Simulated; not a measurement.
Surface: Si(100) 2x1 dimer surface, one row of 4 dimers, 5 layers, bottom layer H-capped and fixed, every top atom capped by H; cell 7.7 x 15.3 Å; two neighbouring H replaced by SH; about 5 Å thick over the host's atoms, 24 atoms held; the lower dihydride is canted and the layers over it are shifted sideways by a few tenths of an Å, alike in all states. These are PBE-D3(BJ) (plane waves to 420 eV, PAW) values and carry that method's errors. k mesh 2 x 1 x 1. The slab states were run without spin polarisation. Slab thickness, cell and mesh are as stated and are not converged limits. All energies are electronic energies at 0 K, without vibrations. Each state was relaxed from one prepared geometry.

One SiH4 a cell is brought to Si(100)-2x1:H with two SH. Relaxed result near the molecule:

```
atom    x (Å)   y (Å)   z (Å)
------  -----  ------  ------
H(60)   1.113  12.123   9.002
H(61)   4.636  12.125   9.004
H(63)   3.355   8.358  10.097
Si(a0)  3.305  11.997  11.636
H(a1)   4.788  11.844  11.668
H(a2)   2.770  11.963  13.030
H(a3)   2.952  13.305  11.007
H(a4)   2.699  10.888  10.844
```

Task: What is the adsorption energy against the free SiH4 and the slab before, and how much of it is dispersion?

Result: -0.18 eV (negative: bound); the D3 term gives -0.19 eV of it. Its closest contacts to the rest of the cell: H(a1)...H(61) 2.68 Å, H(a4)...H(63) 2.72 Å, H(a4)...H(60) 2.73 Å.
